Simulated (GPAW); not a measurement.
# Several settings converged on AgCl (I4mm, 2 atoms in the cell)

```
AgCl
1.0
    0.00000     2.76112     2.76112
    2.76112     0.00000     2.76112
    2.76112     2.76112     0.00000
Ag Cl
1 1
Direct
  0.00905   0.00905   0.99095
  0.50000   0.50000   0.50000
```

Base method: PBE, GPAW PAW datasets PBE (gpaw-data 1.0.1) (plane waves; GPAW).

Base settings: mode = pw; ecut = 600 eV; xc = PBE; kpts = 5 5 5; mesh shift (steps) = 0 0 0; occupations.name = fermi-dirac; occupations.width = 0.02 eV; nbands = -4; convergence.forces = 0.001 eV/Å; convergence.bands = -2.

The count of work is k-points × plane waves × bands × iterations; it is no time. Iterations differ between meshes (15 at 5 5 5, 53 at 18 18 18 without a shift), so its ratios do not show the cost of the k-points alone. Core times come from one kind of shared machine, to one figure; runs under 30 s give none.

**The k-point mesh**

Only quantities that move along the ladder and can be compared are tabulated.

| kpts | free energy less the last step's (meV/atom) | pressure (GPa) | largest difference of a force vector from the last step's (eV/Å) | gap on the mesh (eV) | count of work / last | core time / last (rough) |
|---|---|---|---|---|---|---|
| 2 2 2 | 369.55 | 8.42 | 0.102 | 0.796 | 0.0025 | – |
| 4 4 4 | 6.56 | 2.55 | 0.002 | 0.885 | 0.011 | – |
| 5 5 5 | 1.17 | 2.41 | 0.003 | 1.036 | 0.011 | – |
| 7 7 7 | 0.06 | 2.38 | 0.001 | 0.965 | 0.025 | 0.04 |
| 9 9 9 | 0.00 | 2.37 | 0.002 | 0.935 | 0.044 | 0.07 |
| 11 11 11 | 0.00 | 2.38 | 0.000 | 0.920 | 0.38 | 0.5 |
| 13 13 13 | 0.00 | 2.38 | 0.000 | 0.911 | 0.52 | 0.5 |
| 16 16 16 | 0.00 | 2.38 | 0.000 | 0.889 | 0.77 | 0.9 |
| 18 18 18 | 0.00 | 2.38 | 0.000 | 0.889 | 1.0 | 1 |

Coarsest kpts that holds the forces within 0.02 eV/Å of the last step, with all finer ones: 4 4 4, at 0.011 of the last step's count of work; the step before is off by 0.10 eV/Å.

Coarsest kpts that holds the pressure within 0.5 GPa of the last step, with all finer ones: 4 4 4, at 0.011 of the last step's count of work; the step before is off by 6.0 GPa.

Coarsest kpts that holds the free energy within 1 meV/atom of the last step, with all finer ones: 7 7 7, at 0.025 of the last step's count of work and about 0.04 of the last step's time; the step before is off by 1.2 meV/atom.

The gap on the mesh depends on which k-points the mesh holds. The valence band top lies at L (0.5 0.5 0.5), which even meshes through Γ hold and odd ones miss, so the odd meshes give too large a gap that falls as they get finer.

**Shifted k-point meshes**

In this ladder: kpts_shift = 0.5 0.5 0.5.

Shifted meshes do not hold Γ, so a gap read on them misses any band edge there.

Only quantities that move along the ladder and can be compared are tabulated.

```csv
kpts,free energy less the last step's (meV/atom),largest difference of a force vector from the last step's (eV/Å),gap on the mesh (eV),count of work / last,core time / last (rough)
2 2 2,14.00,0.011,3.742,0.0039,–
4 4 4,0.02,0.003,1.836,0.028,–
6 6 6,0.00,0.001,1.343,0.11,0.1
8 8 8,0.00,0.001,1.153,0.27,0.2
10 10 10,0.00,0.000,1.060,0.59,0.6
12 12 12,0.00,0.000,1.009,1.0,1
```

Coarsest kpts that holds the forces within 0.005 eV/Å of the last step, with all finer ones: 4 4 4, at 0.028 of the last step's count of work; the step before is off by 0.011 eV/Å.

Coarsest kpts that holds the free energy within 1 meV/atom of the last step, with all finer ones: 4 4 4, at 0.028 of the last step's count of work; the step before is off by 14 meV/atom.

On the base run: the starting cell has typed, rounded lattice constants, without a prior relaxation at this level. Its lattice was rescaled by up to half a per cent. One atom was moved a little off its site on purpose. Another mesh or the band path of this cell gives a smaller gap, so this value is not converged in the mesh.
